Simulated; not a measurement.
**Ru (model structure, started from the simple cubic type, Pm-3m, No. 221, 1 atoms in the cell): cohesive energy by level of theory**

No measured value is used here.

```tsv
level (code)	value (eV/atom)	cell (Å³/atom)
LDA	7.56	14.95
PBE	5.62	15.83
PBEsol	6.55	15.26
r²SCAN	5.13	15.45
```

LDA, PBE, PBEsol, r²SCAN: the crystal's run has no spin polarisation, so it can have missed a magnetic state. The free atom it is compared with is spin-polarised (4 μB). Each level is taken at its own relaxed cell. Cutoffs differ between the levels. The program's density-functional and Hartree–Fock values are scalar-relativistic unless marked +SOC, with PAW data made under PBE.

A model structure was made by putting elements into a prototype or built by hand; it is no filed structure, need not be a known phase, and can be a saddle point held by its symmetry.

The program is a first-principles code.
